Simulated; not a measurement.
MgSe: pressure series

The reference is MgSe in the rock salt structure (space group Fm-3m, No. 225; a = 5.472 Å).

Cell and atoms are relaxed at each pressure.

Computed with an electronic-structure code, r2SCAN, PAW, cutoff 500 eV, spin-orbit coupling left out.

```
variant            band gap  smallest direct gap  volume per atom
-----------------  --------  -------------------  ---------------
base                2.48 eV              3.44 eV         20.48 Å³
pressure −2 GPa     2.42 eV              3.21 eV         21.16 Å³
pressure −1 GPa     2.45 eV              3.33 eV         20.81 Å³
pressure 0.9 GPa    2.50 eV              3.53 eV         20.21 Å³
pressure 2.1 GPa    2.53 eV              3.66 eV         19.88 Å³
pressure 4.5 GPa    2.58 eV              3.89 eV         19.29 Å³
pressure 9 GPa      2.66 eV              4.28 eV         18.37 Å³
pressure 15 GPa     2.75 eV              4.74 eV         17.41 Å³
pressure 22.5 GPa   2.84 eV              5.24 eV         16.47 Å³
pressure 30 GPa     2.91 eV              5.47 eV         15.72 Å³
```

Load acts through the strain it causes; cell and atoms are relaxed under it. Whether these cells are dynamically stable was not tested. Competing high-pressure phases were not computed.
